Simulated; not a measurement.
Structure of amorphous Si24O48 on hcp Ti (0001) (periodic cell): The first 48 atoms are the crystal; the cell repeats, so the film has two interfaces. The lateral cell is the crystal's; the film's thickness and make-up were set by hand, and it has traded atoms with the crystal: many of its O atoms now sit among the Ti layers, so the film that is left is short of oxygen and no longer SiO2. No test for moments was run.

The film was packed at random, melted and quenched on the CHGNet potential while the crystal's atoms were held, annealed with the faces free, and all was then relaxed with DFT. O atoms were pushed apart under 1.9 Å during the dynamics, to hinder bonds among them. The hot cell started wider than the set density and was brought back towards it in steps. It is the lowest in DFT energy of 8 quenches. It is a model cell: composition and starting density were chosen by hand. No dispersion term was used.

```yaml
crystal:
  lattice:
    - [8.81591, 0.00000, 0.00000]
    - [0.00000, 10.17974, 0.00000]
    - [0.00000, 0.00000, 19.62400]
  atoms:
    - { symbol: Ti, position: [0.35994, 0.10697, 0.96049] }
    - { symbol: Ti, position: [0.02810, 0.32736, 0.00807] }
    - { symbol: Ti, position: [0.18231, 0.58104, 0.00136] }
    - { symbol: Ti, position: [0.09573, 0.81052, 0.91113] }
    - { symbol: Ti, position: [0.73604, 0.15935, 0.03273] }
    - { symbol: Ti, position: [0.17659, 0.40179, 0.89181] }
    - { symbol: Ti, position: [0.59688, 0.71596, 0.96339] }
    - { symbol: Ti, position: [0.34887, 0.85079, 0.99767] }
    - { symbol: Ti, position: [0.00920, 0.07257, 0.94161] }
    - { symbol: Ti, position: [0.45583, 0.45420, 0.95765] }
    - { symbol: Ti, position: [0.84628, 0.55786, 0.99618] }
    - { symbol: Ti, position: [0.85904, 0.85659, 0.00361] }
    - { symbol: Ti, position: [0.99857, 0.17839, 0.13119] }
    - { symbol: Ti, position: [0.18921, 0.42030, 0.12923] }
    - { symbol: Ti, position: [0.00993, 0.66248, 0.12563] }
    - { symbol: Ti, position: [0.19549, 0.91376, 0.12605] }
    - { symbol: Ti, position: [0.34312, 0.16672, 0.12453] }
    - { symbol: Ti, position: [0.51728, 0.40414, 0.11919] }
    - { symbol: Ti, position: [0.35992, 0.66683, 0.12142] }
    - { symbol: Ti, position: [0.54240, 0.93088, 0.09525] }
    - { symbol: Ti, position: [0.67538, 0.16353, 0.15931] }
    - { symbol: Ti, position: [0.83935, 0.41681, 0.12972] }
    - { symbol: Ti, position: [0.68576, 0.67356, 0.11899] }
    - { symbol: Ti, position: [0.84709, 0.95324, 0.13216] }
    - { symbol: Ti, position: [0.16426, 0.09503, 0.24249] }
    - { symbol: Ti, position: [0.00715, 0.33998, 0.24574] }
    - { symbol: Ti, position: [0.18264, 0.59725, 0.24198] }
    - { symbol: Ti, position: [0.99991, 0.82541, 0.25873] }
    - { symbol: Ti, position: [0.47464, 0.07427, 0.25448] }
    - { symbol: Ti, position: [0.34949, 0.33366, 0.24092] }
    - { symbol: Ti, position: [0.51884, 0.57354, 0.23402] }
    - { symbol: Ti, position: [0.36621, 0.82364, 0.23559] }
    - { symbol: Ti, position: [0.85064, 0.06168, 0.26498] }
    - { symbol: Ti, position: [0.68225, 0.33673, 0.25319] }
    - { symbol: Ti, position: [0.85414, 0.58400, 0.24457] }
    - { symbol: Ti, position: [0.68036, 0.83530, 0.23252] }
    - { symbol: Ti, position: [0.01540, 0.18429, 0.37581] }
    - { symbol: Ti, position: [0.17989, 0.43358, 0.36892] }
    - { symbol: Ti, position: [0.03125, 0.65981, 0.37817] }
    - { symbol: Ti, position: [0.22157, 0.93399, 0.35201] }
    - { symbol: Ti, position: [0.32253, 0.19991, 0.37325] }
    - { symbol: Ti, position: [0.55955, 0.40566, 0.39082] }
    - { symbol: Ti, position: [0.37091, 0.66658, 0.36154] }
    - { symbol: Ti, position: [0.53992, 0.88292, 0.35798] }
    - { symbol: Ti, position: [0.64195, 0.14714, 0.36826] }
    - { symbol: Ti, position: [0.86599, 0.43001, 0.38635] }
    - { symbol: Ti, position: [0.71678, 0.67252, 0.37366] }
    - { symbol: Ti, position: [0.90886, 0.89968, 0.39288] }
    - { symbol: Si, position: [0.66799, 0.94014, 0.50822] }
    - { symbol: Si, position: [0.60812, 0.97051, 0.95993] }
    - { symbol: Si, position: [0.23844, 0.85666, 0.48681] }
    - { symbol: Si, position: [0.04403, 0.37313, 0.59867] }
    - { symbol: Si, position: [0.70407, 0.87007, 0.70359] }
    - { symbol: Si, position: [0.32649, 0.29568, 0.51039] }
    - { symbol: Si, position: [0.97273, 0.11755, 0.53508] }
    - { symbol: Si, position: [0.58411, 0.56691, 0.52223] }
    - { symbol: Si, position: [0.58741, 0.17051, 0.70563] }
    - { symbol: Si, position: [0.34968, 0.66872, 0.90799] }
    - { symbol: Si, position: [0.79690, 0.34824, 0.78425] }
    - { symbol: Si, position: [0.19923, 0.09016, 0.47661] }
    - { symbol: Si, position: [0.41892, 0.74774, 0.55644] }
    - { symbol: Si, position: [0.06853, 0.37010, 0.75768] }
    - { symbol: Si, position: [0.18321, 0.81248, 0.65025] }
    - { symbol: Si, position: [0.85693, 0.90928, 0.85804] }
    - { symbol: Si, position: [0.69252, 0.26449, 0.48109] }
    - { symbol: Si, position: [0.86121, 0.60084, 0.51851] }
    - { symbol: Si, position: [0.35650, 0.20083, 0.83398] }
    - { symbol: Si, position: [0.24571, 0.63162, 0.76809] }
    - { symbol: Si, position: [0.86207, 0.89815, 0.58627] }
    - { symbol: Si, position: [0.73755, 0.20943, 0.88653] }
    - { symbol: Si, position: [0.58737, 0.56932, 0.70927] }
    - { symbol: Si, position: [0.55191, 0.34371, 0.57006] }
    - { symbol: O, position: [0.15506, 0.22609, 0.93987] }
    - { symbol: O, position: [0.08171, 0.81508, 0.44046] }
    - { symbol: O, position: [0.36075, 0.82763, 0.41899] }
    - { symbol: O, position: [0.69580, 0.85098, 0.43449] }
    - { symbol: O, position: [0.97888, 0.22175, 0.60127] }
    - { symbol: O, position: [0.41532, 0.57991, 0.74991] }
    - { symbol: O, position: [0.75118, 0.23384, 0.72772] }
    - { symbol: O, position: [0.52278, 0.25086, 0.64004] }
    - { symbol: O, position: [0.35995, 0.49435, 0.05689] }
    - { symbol: O, position: [0.33037, 0.01118, 0.06252] }
    - { symbol: O, position: [0.34282, 0.37444, 0.43279] }
    - { symbol: O, position: [0.86115, 0.23868, 0.95286] }
    - { symbol: O, position: [0.20251, 0.96506, 0.94359] }
    - { symbol: O, position: [0.69775, 0.48392, 0.76646] }
    - { symbol: O, position: [0.65592, 0.53030, 0.95496] }
    - { symbol: O, position: [0.46552, 0.19679, 0.76667] }
    - { symbol: O, position: [0.01662, 0.50464, 0.30626] }
    - { symbol: O, position: [0.35607, 0.49875, 0.30484] }
    - { symbol: O, position: [0.14017, 0.50657, 0.79722] }
    - { symbol: O, position: [0.18987, 0.38152, 0.54795] }
    - { symbol: O, position: [0.01622, 0.49559, 0.06808] }
    - { symbol: O, position: [0.50575, 0.89206, 0.54099] }
    - { symbol: O, position: [0.00233, 0.70636, 0.98215] }
    - { symbol: O, position: [0.10431, 0.39766, 0.67741] }
    - { symbol: O, position: [0.00757, 0.84175, 0.09548] }
    - { symbol: O, position: [0.91302, 0.74496, 0.55656] }
    - { symbol: O, position: [0.69296, 0.49880, 0.31473] }
    - { symbol: O, position: [0.83854, 0.06966, 0.36777] }
    - { symbol: O, position: [0.44554, 0.04913, 0.36392] }
    - { symbol: O, position: [0.92465, 0.48707, 0.57532] }
    - { symbol: O, position: [0.00577, 0.47223, 0.93642] }
    - { symbol: O, position: [0.51279, 0.74165, 0.05697] }
    - { symbol: O, position: [0.18064, 0.26393, 0.80035] }
    - { symbol: O, position: [0.53806, 0.59083, 0.43311] }
    - { symbol: O, position: [0.50538, 0.26865, 0.31269] }
    - { symbol: O, position: [0.78370, 0.87919, 0.78111] }
    - { symbol: O, position: [0.60958, 0.01353, 0.69233] }
    - { symbol: O, position: [0.54420, 0.72911, 0.29674] }
    - { symbol: O, position: [0.64182, 0.09191, 0.47620] }
    - { symbol: O, position: [0.17092, 0.26532, 0.30527] }
    - { symbol: O, position: [0.39546, 0.34491, 0.88026] }
    - { symbol: O, position: [0.17172, 0.25190, 0.07443] }
    - { symbol: O, position: [0.25171, 0.73205, 0.83391] }
    - { symbol: O, position: [0.88609, 0.23266, 0.47842] }
    - { symbol: O, position: [0.93492, 0.05339, 0.03930] }
    - { symbol: O, position: [0.85776, 0.08177, 0.85836] }
    - { symbol: O, position: [0.14029, 0.70572, 0.71164] }
    - { symbol: O, position: [0.36014, 0.75711, 0.63632] }
```

All values below come from PBE, scalar-relativistic without spin-orbit coupling (plane waves to 420 eV, PAW). Sampling: a 3×2×1 Γ-centred mesh; Fermi-Dirac width 0.1 eV; no spin polarisation. On the 2D mesh stress components reach 1.6 GPa and force components 0.03 eV/Å. The crystal spans z = 17.5 to 7.7 Å across the cell's face (c = 19.6 Å).

The crystal's two faces differ, so a field can run across the layers.

Cooling (nominally 450 K/ps over its main leg) ran many orders faster than in experiment, which tends to leave more defects and strain. One small periodic cell is one sample of the glass; other quenches scatter about these values.

log10 of the states by slice (weights in the atoms' Voronoi cells, binned by the atoms' height, so slices without atoms are blank; states per eV and 1 Å slice, plus 0.01; Gaussian width 0.15 eV), x = z in Å, y = E - EF in eV:

```
|87959869556635554789|
|87959869556635554789|
|86958859556535554778|
|76958859555524443778|
|76868759555422343678|
|76868759545422443668|
|76968859555522443678|
|77969859555522543678|
|77969859555523543678|
|77969859555522543678|
|77969859455522333567|
|66969859456633334456|
|66859858456643445557|
|66858758466643545567|
|65747647466645655667|
|65747637466645554567|
|54636536466646543446|
|34636526465544541324|
|44535536466654663535|
|44635536466655563635|
|34535535566666663544|
|33414425577776775654|
|55302215577776776666|
|66402225677776786777|
|67502235777777787777|
|68502246767777787777|
|68503356867777786688|
|68503367867777776788|
|68504477867767776788|
|69604587867776776788|
```
Scale: ten equal steps from -1.630 (start of '0') to 1.300 (end of '9'), in the order '0123456789'; x runs from 0.491 to 19.1, y from -6.00 (bottom) to 1.25 (top).

The crystal has no gap. Summed from the Fermi level, the states in the middle of the film pass 0.03 per atom as follows. Filled states set in 0.3 eV below the Fermi level and empty ones 0.5 eV above. These are onsets in a thin, oxygen-poor model film, which defect states and tails from the crystal can set; they aren't measured barriers. The first filled states in the film are gap states: its filled states pass 0.2 per atom only at -1.9 eV. Semilocal gaps of insulators fall short by up to several eV, and these onsets with them.
